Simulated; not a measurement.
## Response to strain in CsLiBr2

Consider CsLiBr2 (space group P4/nmm, No. 129; a = 5.187 Å, c = 9.943 Å; a cell from a computed database, its experimental status unchecked). Axes: x, y, z lie along a, b, c of the conventional cell.

Strains are applied to the cell and any free atomic positions relax; under biaxial strain the out-of-plane vector relaxes too; under stress the whole cell relaxes.

Method: r2SCAN (plane waves to 500 eV, PAW, no SOC), earlier PAW set.

Notes on the quantities. pressure: mean of the normal stresses, compression positive.

```tsv
variant	pressure	volume per atom	smallest direct gap	gap character
base	0.00 GPa	33.44 Å³	5.25 eV	indirect, A → Γ
biaxial strain −0.72 %, plane normal [001], relaxed out of plane	0.23 GPa	33.05 Å³	5.27 eV	indirect, A → Γ
biaxial strain +0.37 %, plane normal [001], relaxed out of plane	-0.11 GPa	33.65 Å³	5.24 eV	indirect, A → Γ
biaxial strain +1.50 %, plane normal [001], relaxed out of plane	-0.43 GPa	34.32 Å³	5.19 eV	indirect, A → Γ
biaxial strain +3.95 %, plane normal [001], relaxed out of plane	-0.97 GPa	35.76 Å³	5.09 eV	indirect, A → Γ
isotropic strain −2.99 %	1.86 GPa	30.53 Å³	5.56 eV	indirect, A → Γ
isotropic strain −0.35 %	0.18 GPa	33.09 Å³	5.28 eV	indirect, A → Γ
isotropic strain +3.47 %	-1.28 GPa	37.05 Å³	4.93 eV	indirect, A → Γ
uniaxial stress, 0.5 GPa compression along x	–	33.44 Å³	–	direct at Γ
```

Stability under load was not tested beyond the relaxation. k-point labels follow each cell's own Brillouin zone.

The program is a quantum-chemistry and plane-wave code.
